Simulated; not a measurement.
## Zr, response to strain

Base system: Zr in the hcp (Mg type) structure (space group P6_3/mmc, No. 194; relaxed with 0.1 eV smearing).

```
Zr
1.0
    3.24432     0.00000     0.00000
   -1.62216     2.80966     0.00000
    0.00000     0.00000     5.15800
Zr
2
Direct
  0.66667   0.33333   0.75000
  0.33333   0.66667   0.25000
```

Cartesian axes are those of the cell as printed.

Strains are applied to the cell and any free atomic positions relax; under biaxial strain the out-of-plane vector relaxes too.

All numbers come from DFT with r2SCAN, PAW potentials and a 500 eV plane-wave cutoff, without spin-orbit coupling.

```tsv
variant	out-of-plane strain	shortest interatomic distance
base	–	3.187 Å
biaxial strain −3.00 %, plane normal [001], relaxed out of plane	___	___
biaxial strain −2.50 %, plane normal [001], relaxed out of plane	+2.05 %	___
biaxial strain −2.00 %, plane normal [001], relaxed out of plane	+1.61 %	3.179 Å
biaxial strain −1.50 %, plane normal [001], relaxed out of plane	+1.18 %	___
biaxial strain −1.00 %, plane normal [001], relaxed out of plane	+0.77 %	3.193 Å
biaxial strain −0.50 %, plane normal [001], relaxed out of plane	+0.38 %	3.190 Å
```

Question: Complete the table.

Answer: 
- biaxial strain −3.00 %, plane normal [001], relaxed out of plane, out-of-plane strain: +2.52 %
- biaxial strain −3.00 %, plane normal [001], relaxed out of plane, shortest interatomic distance: 3.147 Å
- biaxial strain −2.50 %, plane normal [001], relaxed out of plane, shortest interatomic distance: 3.163 Å
- biaxial strain −1.50 %, plane normal [001], relaxed out of plane, shortest interatomic distance: 3.196 Å

Stability against distortions was not tested. The final runs are not spin-polarised.
